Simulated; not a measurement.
The reference is RuBr3 (space group P6_3/mcm, No. 193; a = 6.530 Å, c = 5.800 Å; made of chains).

Method: PBEsol (PAW; 420 eV plane waves; spin-orbit coupling left out).

Before the change:

```
Quantity               Value
-------------------  -------
Lattice parameter a  6.530 Å
```

It is then changed as follows: full substitution Br → F, then cell and atoms are relaxed within the same chain structure. This is a hypothetical form of RuF3: the real compound is a rhombohedral framework of corner-sharing octahedra.

Tabulated Pauling electronegativity and covalent radius: Br 2.96, 1.20 Å; F 3.98, 0.57 Å.

### Question
What does the calculation give for the lattice parameter a after the change?

### Answer
The lattice parameter a decreases by 1.160 Å, from 6.530 Å to 5.370 Å.

The magnetic state is the one reached from the starting moments; the real material's order can differ, and small cells can't hold many antiferromagnetic ones. Stability against distortions was not tested. No Hubbard U is applied, and correlation can decide whether such a compound is a metal. Spin-polarised in the final run: RuF3, which is ferromagnetic there; RuBr3 was run without spin polarisation. No dispersion term is included in the PBEsol runs.
